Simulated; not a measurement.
TiB2: uniaxial strain ε_xx = −1.00 %

Start from TiB$_{2}$ (space group P6/mmm, No. 191; a = 3.032 Å, c = 3.224 Å; relaxed with 0.1 eV smearing). Axes: x lies along a and z along c of the hexagonal cell.

It is then changed as follows: uniaxial strain ε_xx = −1.00 %, all other strain components held at zero; the atoms relax in the strained cell.

All numbers come from PBE, without spin-orbit coupling. k-mesh 22×22×18 (Γ-centred); smearing 0.1 eV (Fermi–Dirac).

The volume per atom shrinks by 0.09 Å³ to 8.47 Å³ and the shortest interatomic distance shrinks by 0.012 Å, from 1.751 Å to 1.739 Å. The energy goes up by 1.8 meV/atom and the pressure (mean of the normal stresses, compression positive) goes from zero to 2.8 GPa. The band gap remains zero and the stress (xx, yy, zz, yz, xz, xy; compression positive) is (6.7, 0.7, 1.1, 0.0, 0.0, 0.0) GPa.

Final structure:

```yaml
crystal:
  lattice:
    - [3.00206, 0.00000, 0.00000]
    - [-1.50103, 2.62612, 0.00000]
    - [0.00000, 0.00000, 3.22383]
  atoms:
    - { symbol: Ti, position: [0.00000, 0.00000, 0.00000] }
    - { symbol: B, position: [0.66646, 0.33293, 0.50000] }
    - { symbol: B, position: [0.33354, 0.66707, 0.50000] }
```

Cost of the whole job for the changed cell (relaxation, final SCF and bands): very roughly 30 core-seconds.

No phonon test of stability was made. All final runs are without spin polarisation.
